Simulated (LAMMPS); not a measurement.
Atomistic model of a symmetric tilt boundary about [001] in Cu (fcc), boundary plane (12 1 0) of one grain on (12 -1 0) of the other.

Model: classical force field (static), pair style eam, the elements' _u3.eam files (universal-3 set of Foiles, Baskes and Daw); code LAMMPS.

| Property | Result |
|---|---|
| boundary energy (lowest found) | 0.602 J/m² |
| excess volume | 0.10 Å |
| Σ | 145 |
| rotation about the axis | 9.527 ° |
| disorientation (full cubic symmetry) | 9.527 ° |
| largest excess energy of an atom | 0.32 eV |
| lattice constant at 0 K | 3.615 Å |
| cost | roughly 90 core-seconds |

Potential: the _u3.eam files of the LAMMPS distribution; the Cu file's header cites Foiles et al, Phys Rev B, 33, 7983 (1986).

Caution: the lowest energy was reached by 2 of 60 starts, so a lower structure may have been missed.
